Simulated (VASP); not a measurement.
**Mg2Si: stress against strain**

Mg2Si (antifluorite, Fm-3m, 21.438 Å³/atom and stress up to 0.01 GPa in the relaxed cell, cube axes along x, y and z) under a strain ε along a cube axis (axis z), the other axes held. PBE in VASP (plane waves, PAW), 480 eV, 8×8×8 Γ-centred mesh, Gaussian smearing 0.05 eV; ions are relaxed, or left where forces stay under 0.02 eV/Å, within the symmetry of each cell. Stress is positive for a compressed cell.

Here s stands for strain and y for stress zz.

| strain (%) | stress zz (GPa) |
|---|---|
| -3.00 | ? |
| -1.50 | 1.80 |
| -1.00 | 1.19 |
| -0.50 | 0.58 |
| 0.00 | -0.01 |
| 0.50 | -0.59 |
| 1.00 | -1.15 |
| 1.50 | -1.71 |

Taking a straight line for y over the 7 complete rows: Means: s 0, y 0.016. About the means, the sum of products is -8.1900 and the sum of squares of s is 7.0000; the slope is their ratio. Least squares gives y = 0.016 - 1.1700·s. Residuals (row less fit): 0.029, 0.004, -0.021, -0.026, -0.021, 0.004, 0.029; standard error 0.026 (degrees of freedom: 5). The slope gives the elastic constant C11 = 117.0 ± 1.0 GPa (± standard error of the fit, which holds the terms cut off).

Q: Predict the withheld y at s = -3.00 from the fit, and compare with the calculation.

A: y = 0.016 - 1.1700 × (-3.0) = 3.526 GPa. The calculation gives 3.70 GPa, 0.174 GPa above the prediction (3.2 % of the range of y in the table). The row lies outside the fitted rows, so this is an extrapolation. From the scatter of the fitted rows alone, a prediction at this place has a standard error of 0.040 GPa, so the miss is 4.3 times that.

A polynomial of degree 2 through the 12 other runs of the series gives 3.71 there, so most of the miss is curvature that the fit leaves out. This level leaves no gap over 0.05 eV at strain -3.00 %. Rows are the converged runs of the series near zero and its far end, less any whose ions stayed unrelaxed beside relaxed ones; series whose fitted rows scatter by over a few per cent of the range, as at a crossing or softening among them, aren't shown in this form. Most that stay on the fit to the last digits aren't either.
